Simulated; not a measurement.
```
CELL_PARAMETERS angstrom
     -0.02188     4.39866     4.39866
      4.37678     0.00000     4.37678
      4.37678     4.37678     0.00000
ATOMIC_POSITIONS crystal
  Al 0.00974 0.99675 0.99675
  Nb 0.00400 0.97512 0.51044
  Nb 0.00400 0.51044 0.97512
  Nb 0.00400 0.51044 0.51044
  Nb 0.49732 0.01262 0.01262
  Nb 0.49732 0.01262 0.47744
  Nb 0.49732 0.47744 0.01262
  Nb 0.49439 0.50187 0.50187
  N  0.21563 0.26146 0.26146
  N  0.24316 0.22534 0.76575
  N  0.24316 0.76575 0.22534
  N  0.24316 0.76575 0.76575
  N  0.77534 0.23352 0.23352
  N  0.77534 0.23352 0.75761
  N  0.77534 0.75761 0.23352
  N  0.72079 0.75974 0.75974
```

The mixing enthalpy is taken against the end members in the rock salt type (which need not be the stable form of AlN and NbN), relaxed in the same cell and mesh, with NbN held in the symmetric form, which may not be a minimum.

The numbers are results of PBE (plane waves to 420 eV, PAW), not measurements. Spin–orbit coupling is left out; the runs are not spin-polarised. Its k-point mesh 5×5×5, Fermi–Dirac width 0.05 eV.

Give the composition and order of this alloy cell, and its volume, bond lengths and mixing enthalpy.

A 16-atom cell of (Al,Nb)N started in the rock salt structure, site fractions Al 0.125, Nb 0.875, short-range order -0.14 in the first shell of the mixed sites (0 is random, a negative value favours unlike neighbours), space group R3m at the end, an ordered arrangement that its symmetry holds.
| Quantity | Result |
|---|---|
| volume per atom | 10.56 Å³ |
| N–Nb bonds | 2.223 Å on average, from 2.182 to 2.357 (42) |
| Al–N bonds | 2.053 Å on average, from 2.027 to 2.078 (6) |
| mixing enthalpy per site of the mixed sublattice | 25 meV |
| departure of the mean lattice parameter from Vegard's line | +0.2 % |
